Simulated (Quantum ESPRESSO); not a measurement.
# Worked example: self-consistent single point of HfCo2 (Fd-3m, 6 atoms in the cell) in Quantum ESPRESSO

Method of the run: PBEsol, PSlibrary PAW (PBE) pseudopotentials (plane waves; Quantum ESPRESSO 7.5).

The input file:

```fortran
&CONTROL
   calculation = 'scf'
   prefix = 'HfCo2'
   outdir = './tmp/'
   pseudo_dir = './'
   tprnfor = .true.
   tstress = .true.
/
&SYSTEM
   ibrav = 0
   nat = 6
   ntyp = 2
   ecutwfc = 55
   ecutrho = 330
   occupations = 'smearing'
   smearing = 'marzari-vanderbilt'
   degauss = 0.0073499
   nspin = 2
   starting_magnetization(1) = 0.083
   starting_magnetization(2) = 0.333
   input_dft = 'pbesol'
/
&ELECTRONS
   conv_thr = 1.0d-10
   mixing_beta = 0.4
/
ATOMIC_SPECIES
Hf   178.4900  Hf.pbe-spn-kjpaw_psl.1.0.0.UPF
Co    58.9332  Co.pbe-n-kjpaw_psl.1.0.0.UPF
CELL_PARAMETERS {angstrom}
   0.0000000000     3.4781780000     3.4781780000
   3.4781780000     0.0000000000     3.4781780000
   3.4781780000     3.4781780000     0.0000000000
ATOMIC_POSITIONS {crystal}
Hf    0.5000000000    0.5000000000    0.5000000000
Hf    0.7500000000    0.7500000000    0.7500000000
Co    0.1250000000    0.1250000000    0.1250000000
Co    0.6250000000    0.1250000000    0.1250000000
Co    0.1250000000    0.1250000000    0.6250000000
Co    0.1250000000    0.6250000000    0.1250000000
K_POINTS {automatic}
5 5 5  0 0 0
```

Output, abridged:

```
     file Hf.pbe-spn-kjpaw_psl.1.0.0.UPF: wavefunction(s)  5P renormalized
     file Co.pbe-n-kjpaw_psl.1.0.0.UPF: wavefunction(s)  4S 3D renormalized

     Message from routine setup:
     using ibrav=0 with symmetry is DISCOURAGED, use correct ibrav instead
     G-vector sticks info
     --------------------
     sticks:   dense  smooth     PW     G-vecs:    dense   smooth      PW
     Sum        1957    1285    379                57439    30923    4909

     bravais-lattice index     =            0
     lattice parameter (alat)  =       9.2953  a.u.
     unit-cell volume          =     567.9133 (a.u.)^3
     number of atoms/cell      =            6
     number of atomic types    =            2
     number of electrons       =        60.00
     number of Kohn-Sham states=           36
     kinetic-energy cutoff     =      55.0000  Ry
     charge density cutoff     =     330.0000  Ry
     scf convergence threshold =      1.0E-10
     mixing beta               =       0.4000
     number of iterations used =            8  plain     mixing
     Exchange-correlation= PBESOL
                           (   1   4  10   8   0   0   0)

     crystal axes: (cart. coord. in units of alat)
               a(1) = (   0.000000   0.707107   0.707107 )
               a(2) = (   0.707107   0.000000   0.707107 )
               a(3) = (   0.707107   0.707107   0.000000 )

     reciprocal axes: (cart. coord. in units 2 pi/alat)
               b(1) = ( -0.707107  0.707107  0.707107 )
               b(2) = (  0.707107 -0.707107  0.707107 )
               b(3) = (  0.707107  0.707107 -0.707107 )

     ./Hf.pbe-spn-kjpaw_psl.1.0.0.UPF
     Pseudo is Projector augmented-wave + core cor, Zval = 12.0
     Shape of augmentation charge: PSQ
     Using radial grid of 1271 points,  6 beta functions with:
     Q(r) pseudized with 0 coefficients

     ./Co.pbe-n-kjpaw_psl.1.0.0.UPF
     Pseudo is Projector augmented-wave + core cor, Zval =  9.0
     Shape of augmentation charge: PSQ
     Using radial grid of 1193 points,  6 beta functions with:
     Q(r) pseudized with 0 coefficients

     atomic species   valence    mass     pseudopotential
     Hf               12.00   178.49000     Hf( 1.00)
     Co                9.00    58.93320     Co( 1.00)

     Starting magnetic structure
     atomic species   magnetization
     Hf              0.083
     Co              0.333

     48 Sym. Ops., with inversion, found (24 have fractional translation)

   Cartesian axes

     site n.     atom                  positions (alat units)
         1        Hf     tau(   1) = (   0.7071068   0.7071068   0.7071068  )
         2        Hf     tau(   2) = (   1.0606602   1.0606602   1.0606602  )
         3        Co     tau(   3) = (   0.1767767   0.1767767   0.1767767  )
         4        Co     tau(   4) = (   0.1767767   0.5303301   0.5303301  )
         5        Co     tau(   5) = (   0.5303301   0.5303301   0.1767767  )
         6        Co     tau(   6) = (   0.5303301   0.1767767   0.5303301  )

     number of k points=    10  Marzari-Vanderbilt smearing, width (Ry)=  0.0073
                       cart. coord. in units 2pi/alat
        k(    1) = (   0.0000000   0.0000000   0.0000000), wk =   0.0080000
        k(    2) = (   0.1414214   0.1414214  -0.1414214), wk =   0.0640000
        k(    3) = (   0.2828427   0.2828427  -0.2828427), wk =   0.0640000
   [... 7 lines left out ...]

     Dense  grid:    57439 G-vectors     FFT dimensions: (  60,  60,  60)

     Smooth grid:    30923 G-vectors     FFT dimensions: (  48,  48,  48)

     Initial potential from superposition of free atoms

     starting charge      59.9951, renormalised to      60.0000

     Self-consistent Calculation

     iteration #  1     ecut=    55.00 Ry     beta= 0.40
     Davidson diagonalization with overlap
     ethr =  1.00E-02,  avg # of iterations =  2.0

     total energy              =   -2012.48367202 Ry
     estimated scf accuracy    <       1.30363276 Ry

     total magnetization       =     4.83 Bohr mag/cell
     absolute magnetization    =     4.91 Bohr mag/cell

     iteration #  2     ecut=    55.00 Ry     beta= 0.40
     Davidson diagonalization with overlap
     ethr =  2.17E-03,  avg # of iterations =  5.5

     total energy              =   -2012.23232366 Ry
     estimated scf accuracy    <      10.79718137 Ry

     total magnetization       =     7.48 Bohr mag/cell
     absolute magnetization    =     7.71 Bohr mag/cell

     iteration #  3     ecut=    55.00 Ry     beta= 0.40
     Davidson diagonalization with overlap
     ethr =  2.17E-03,  avg # of iterations =  3.2

     total energy              =   -2012.99827527 Ry
     estimated scf accuracy    <       0.12855238 Ry

     total magnetization       =     4.55 Bohr mag/cell
     absolute magnetization    =     5.18 Bohr mag/cell

   [... 16 blocks of this kind left out ...]

     iteration # 20     ecut=    55.00 Ry     beta= 0.40
     Davidson diagonalization with overlap
     ethr =  2.25E-12,  avg # of iterations =  6.0

     total energy              =   -2013.10555539 Ry
     estimated scf accuracy    <          2.3E-10 Ry

     total magnetization       =     2.87 Bohr mag/cell
     absolute magnetization    =     3.93 Bohr mag/cell

     iteration # 21     ecut=    55.00 Ry     beta= 0.40
     Davidson diagonalization with overlap
     ethr =  3.85E-13,  avg # of iterations =  5.2

     Magnetic moment per site  (integrated on atomic sphere of radius R)
     atom   1 (R=0.242)  charge=  9.6541  magn= -0.1338
     atom   2 (R=0.242)  charge=  9.6541  magn= -0.1338
     atom   3 (R=0.206)  charge=  7.5631  magn=  0.8476
     atom   4 (R=0.206)  charge=  7.5631  magn=  0.8476
     atom   5 (R=0.206)  charge=  7.5631  magn=  0.8476
     atom   6 (R=0.206)  charge=  7.5631  magn=  0.8476

     End of self-consistent calculation

 ------ SPIN UP ------------

          k = 0.0000 0.0000 0.0000 (  3839 PWs)   bands (ev):

   -47.0142 -46.9362 -15.8028 -15.8028 -15.8028 -15.4508 -15.4508 -15.4508
     6.4338  10.2460  10.8125  10.8125  10.8125  11.7344  11.7344  11.7344
    11.9425  11.9425  13.2829  13.2829  13.5911  13.5911  13.5911  13.6519
    13.6519  13.6769  13.6769  13.6769  14.1794  14.1794  14.1794  14.8986
    14.8986  14.8986  15.5504  16.1294

          k = 0.1414 0.1414-0.1414 (  3897 PWs)   bands (ev):

   -47.0088 -46.9416 -15.8162 -15.8162 -15.8000 -15.4575 -15.4369 -15.4369
     6.9122  10.3134  10.8466  10.8466  10.9153  11.3944  11.7818  11.7818
    12.0154  12.0154  13.0179  13.0179  13.0879  13.2041  13.2041  13.6576
    13.6576  13.6587  13.6649  13.8928  13.8928  14.4747  14.4747  14.5901
    14.8984  15.2374  15.2374  15.9808

   [... 8 blocks of this kind left out ...]

 ------ SPIN DOWN ----------

          k = 0.0000 0.0000 0.0000 (  3839 PWs)   bands (ev):

   -47.0722 -46.9934 -15.8884 -15.8884 -15.8884 -15.5331 -15.5331 -15.5331
     6.4132  10.8099  11.2468  11.2468  11.2468  12.3649  12.3649  12.3649
    12.5680  12.5680  13.1867  13.1867  14.1054  14.1054  14.1054  14.3535
    14.3535  14.3535  14.5961  14.5961  14.6004  14.6004  14.6004  15.5981
    15.7569  15.7569  15.7569  16.4205

          k = 0.1414 0.1414-0.1414 (  3897 PWs)   bands (ev):

   -47.0667 -46.9989 -15.9019 -15.9019 -15.8856 -15.5399 -15.5191 -15.5191
     6.8946  10.7886  11.2113  11.2113  11.3321  11.9462  12.4243  12.4243
    12.6357  12.6357  13.2547  13.2547  13.4163  13.7233  13.7233  14.2208
    14.4642  14.4642  14.5781  14.6653  14.6653  14.7847  14.8734  14.8734
    15.7568  15.8107  15.8107  16.3201

   [... 8 blocks of this kind left out ...]

     the Fermi energy is    14.7765 ev

!    total energy              =   -2013.10555539 Ry
     estimated scf accuracy    <          4.1E-11 Ry
     smearing contrib. (-TS)   =      -0.00043920 Ry
     internal energy E=F+TS    =   -2013.10511619 Ry

     The total energy is F=E-TS. E is the sum of the following terms:
     one-electron contribution =     -29.48507434 Ry
     hartree contribution      =      80.21250727 Ry
     xc contribution           =    -211.27713348 Ry
     ewald contribution        =    -383.70513890 Ry
     one-center paw contrib.   =   -1468.85027675 Ry

     total magnetization       =     2.87 Bohr mag/cell
     absolute magnetization    =     3.93 Bohr mag/cell

     convergence has been achieved in  21 iterations

     Forces acting on atoms (cartesian axes, Ry/au):

     atom    1 type  1   force =    -0.00000000   -0.00000000    0.00000000
   [... zero for the other atoms too ...]

     Total force =     0.000000     Total SCF correction =     0.000000

          total   stress  (Ry/bohr**3)                   (kbar)     P=     -142.21
  -0.00096669   0.00000000   0.00000000         -142.21        0.00        0.00
   0.00000000  -0.00096669   0.00000000            0.00     -142.21        0.00
   0.00000000   0.00000000  -0.00096669            0.00        0.00     -142.21

   JOB DONE.
```

The run converged in 21 iterations.

The starting cell comes from a database of computed structures (which also holds hypothetical and non-ambient phases and stackings), without a prior relaxation at this level. Its lattice was rescaled by a random factor within 2.5 % of one. The magnetic order is the one reached from the typed start; others were not searched systematically. With a pressure of about -14 GPa the cell is away from its equilibrium volume at this level.

Cost on one core of a shared machine: roughly 3 min.
